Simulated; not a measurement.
Element substitutions in MgB2

Consider MgB2 (space group P6/mmm, No. 191; a = 3.063 Å, c = 3.500 Å).

Each row replaces one element on all its sites; cell and atoms are relaxed.

Level of theory: PBEsol/PAW, scalar-relativistic without spin-orbit coupling.

| change | shortest interatomic distance | c/a ratio |
|---|---|---|
| base | 1.769 Å | 1.143 |
| Mg → Ca | [?] | [?] |
| Mg → Na | 1.745 Å | 1.413 |
| B → Be | 2.271 Å | 0.713 |

Complete the table.


- Mg → Ca, shortest interatomic distance: 1.846 Å
- Mg → Ca, c/a ratio: 1.260

Stability against distortions was not tested. As relaxed here, NaB2 and MgBe2 are hypothetical phases, not in the database extracts checked. For CaB2 in this form, whether it has been made was not checked. All final runs are without spin polarisation. An odd electron count without spin: NaB2. NaB2 and MgBe2 changed shape or symmetry markedly on relaxing and may have left the parent's structure type.
